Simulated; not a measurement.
**zincblende ZnSe (F-43m) under biaxial stress in the (001) plane**

Cell and atoms are relaxed with r2SCAN to each stress (compression positive); bands and masses by r2SCAN with spin-orbit coupling, rigid bands (plane waves, PAW). Strains are changes of length against the unloaded cell.

```
CELL_PARAMETERS angstrom
      0.00000     2.83265     2.83265
      2.83265     0.00000     2.83265
      2.83265     2.83265     0.00000
ATOMIC_POSITIONS crystal
  Zn 0.00000 0.00000 0.00000
  Se 0.75000 0.75000 0.75000
```

```tsv
stress (GPa)	strain [001] (%)	strain [100] (%)	gap (eV)	mₑ* [001]	mₑ* [100]	mₕ* [001]	mₕ* [100]
-2.00	-3.23	2.69	1.566	0.128	0.129	0.33	0.67
-1.00	-1.51	1.28	1.664	0.131	0.131	0.50	0.71
0	0	0	1.750	0.133	0.133	0.68	0.68
1.00	1.36	-1.18	1.756	0.134	0.134	0.78	0.60
2.00	2.63	-2.28	1.756	0.136	0.135	0.77	0.48
```

[001] is the normal of the loaded plane; [010] strains as [100]. Masses are conductivity masses at 300 K in electron masses.

Q: From the two loads next to zero, find the biaxial modulus and the ratio of out-of-plane to in-plane strain.

A: Between -1.00 and 1.00 GPa the strain along [100] changes by -2.46 % and that along [001] by 2.87 %. The modulus is 2.00/0.0246 = 81 GPa and the ratio of the strains 1.17 in size, with opposite signs (r2SCAN, atoms relaxed). For a cubic (001) plane the size of the ratio is 2C₁₂/C₁₁ and the modulus C₁₁ + C₁₂ − 2C₁₂²/C₁₁, which gives C₁₁ ≈ 90 GPa and C₁₂ ≈ 53 GPa.

Q: Is the response still linear at the largest tension?

A: The modulus predicts 2.46 % at -2.00 GPa; the table has 2.69 %, so the crystal is softer there.

Q: How fast does the gap move on either side of zero load?

A: Under tension, (1.664 − 1.750) eV over -1.00 GPa = 86 meV/GPa, or about -6.7 eV per unit strain; under compression, (1.756 − 1.750) eV over 2.00 GPa = 3 meV/GPa, or about -0.3 eV per unit strain. The two slopes part by 83 meV/GPa; gaps are resolved to about 0.01 eV, which allows 15 meV/GPa, so they differ.

Q: Take the carrier density and the relaxation time as fixed, so that ρ ∝ m*. What gauge factor (Δρ/ρ)/ε follows for current along [100] at the loads next to zero?

A: holes at 1.00 GPa: (0.60/0.68 − 1)/-0.0118 ≈ 10.0. These are means over a finite load; the small-strain gauge factor differs, most where the load has already emptied the upper valleys or bands. Carriers and loads whose mass moves by only a few per cent aren't resolved and aren't listed. The change of shape, which adds a term of order 1 to 2, and that of the scattering between valleys or bands are left out.

Masses are those of dilute carriers in rigid bands with one relaxation time, without polarons. Third decimals of gaps are kept for the arithmetic. Every relaxation keeps the zincblende phase (space group I-4m2 under this load), so a transition, a distortion that breaks the symmetry or fracture can't show.
